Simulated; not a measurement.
Consider the energy of one form of C over another. The value is E(A) − E(B), in meV per atom.

A: C (P4₂/ncm), 12 atoms in the cell; this is a structure built by hand that this text hasn't matched to a measured one, k-point mesh 10×10×8 on the run's own vectors.
```yaml
crystal:
  lattice:
    - [3.41333, 0.00000, 0.00000]
    - [0.00000, 3.41333, 0.00000]
    - [0.00000, 0.00000, 6.06145]
  atoms:
    - { symbol: C, position: [0.83198, 0.33198, 0.35960] }
    - { symbol: C, position: [0.16802, 0.66802, 0.35960] }
    - { symbol: C, position: [0.16802, 0.33198, 0.85960] }
    - { symbol: C, position: [0.83198, 0.66802, 0.85960] }
    - { symbol: C, position: [0.66802, 0.83198, 0.64040] }
    - { symbol: C, position: [0.33198, 0.16802, 0.64040] }
    - { symbol: C, position: [0.33198, 0.83198, 0.14040] }
    - { symbol: C, position: [0.66802, 0.16802, 0.14040] }
    - { symbol: C, position: [0.00000, 0.00000, 0.50000] }
    - { symbol: C, position: [0.50000, 0.50000, 0.00000] }
    - { symbol: C, position: [0.50000, 0.50000, 0.50000] }
    - { symbol: C, position: [0.00000, 0.00000, 0.00000] }
```

B: C (graphite, P6₃/mmc), 4 atoms in the cell, k-point mesh 18×18×6 on the run's own vectors.
```
CELL_PARAMETERS angstrom
      2.46501     0.00000     0.00000
     -1.23251     2.13476     0.00000
      0.00000     0.00000     6.74110
ATOMIC_POSITIONS crystal
  C  0.00000 0.00000 0.25000
  C  0.00000 0.00000 0.75000
  C  0.33333 0.66667 0.25000
  C  0.66667 0.33333 0.75000
```

Computed with an electronic-structure code (plane waves, PAW), its PAW set soft_1, cutoff 420 eV, 500 eV for r2SCAN. The structures are at rest with PBE+D3(BJ); other levels are single points on them. Neutral cells; Fermi-Dirac smearing of at most 0.05 eV in the solids, energies taken to zero width. The lattices are those relaxed with PBE+D3(BJ), so at other levels the solids can be strained, which adds to the spread. A dispersion term (D3(BJ), or D4 for r2SCAN) was computed beside these levels and is taken off wherever the name lacks it. No zero-point or thermal terms. The structures are the rest points that the relaxations reached, not proven lowest. No phonons were computed, so the higher form may be unstable once its symmetry is let go.

Q: Give the value at the level r2SCAN.

A: 230 meV/atom for A less B, so C (graphite, P6₃/mmc) (B) lies lower.

Q: What do the other levels give, and how wide is the spread?

A: 
```json
[
 {"Functional": "PBE", "value (meV/atom)": "230", "less r2SCAN": "0"},
 {"Functional": "PBE+D3(BJ)", "value (meV/atom)": "201", "less r2SCAN": "-29"}
]
```

The levels span 29 meV/atom, from PBE+D3(BJ) (201) to PBE (230).

The program is a first-principles code.
